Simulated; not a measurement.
H on the 1x1 (100) surface of Ti3AlC (cut with top plane Al + Ti), one in a 1x1 cell, energies for each (17.5 Å²). Energies are against ½ H2(g), without zero-point or thermal terms; each row is named by its start.

Host crystal: Ti3AlC, a metal or without a clear band gap (PBE).

Level of theory: PBE (plane waves to 420 eV, PAW).

Model: 13-atom slab, 8.3 Å thick at the start under the adsorbate (thin: gaps and levels are the slab's own), 8x8x1 mesh, Fermi-Dirac 0.1 eV, dipole correction, 5 atoms held, the rest relaxed; each run with such symmetry as its start has; no spin, no spin-orbit, no U, no dispersion correction.

A negative adsorption energy means that the adsorbate is more stable on the surface than in its reference. Heights count from the host atoms within 0.3 Å of the top one.

```tsv
starting site	E_ads (eV)	height (Å)	nearest host atom (Å)	bonded to	Δ work function (eV)	lateral drift (Å)
top Ti	0.40	1.86	Ti 1.76	Ti	2.73	0.0
top Al	-0.05	1.63	Al 1.66	Al	0.21	0.0
hollow Al-Al-Ti-Ti over Ti at depth 2.1 Å	-0.14	-0.11	Ti 1.96	3 Ti	0.29	0.0
bridge Al-Ti (span 3.0 Å)	-0.28	1.25	Al 1.78	Al + Ti	-0.09	0.3
```
